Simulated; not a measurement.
SiC (F-43m), PBEsol with spin-orbit coupling, rigid bands: Condition of this run: hydrostatic pressure -2 GPa (the target of the relaxation). band gap 1.25 eV, N_c = 1.45e19 cm⁻³ and N_v = 1.41e20 cm⁻³ at 300 K, conductivity masses of 0.296 mₑ (electrons) and 0.696 mₑ (holes). Take k_BT = 0.02585 eV.

**Question.** A film of it is 8 nm thick. Estimate the confinement energies in an infinite well.

**Answer.** ħ²π²/(2m t²) = 0.376 eV·nm²/(m/mₑ × t²) gives 19.8 meV for electrons and 8.44 meV for holes, so the gap would widen to about 1.28 eV. Finite barriers and nonparabolic bands lower this, and with several valleys or bands the heaviest mass along the normal sets the lowest level, not this average.

**Question.** What thermal injection velocity √(2k_BT/πm) limits a ballistic channel?

**Answer.** 9.89e6 cm/s for electrons and 6.45e6 cm/s for holes, a ratio of √(m_h/m_e) = 1.53, for dilute carriers.

**Question.** Find the intrinsic carrier density and the intrinsic Fermi level.

**Answer.** n_i = √(N_c N_v) exp(−E_g/2k_BT) = 4.52e19 × exp(−24.18) = 1.4e9 cm⁻³. The level lies (k_BT/2) ln(N_v/N_c) = 29 meV from mid-gap (positive towards the conduction band). Each 0.1 eV added to the gap lowers n_i by a factor of 6.9.

Rigid, parabolic bands with the computed gap; masses take one relaxation time for all states.
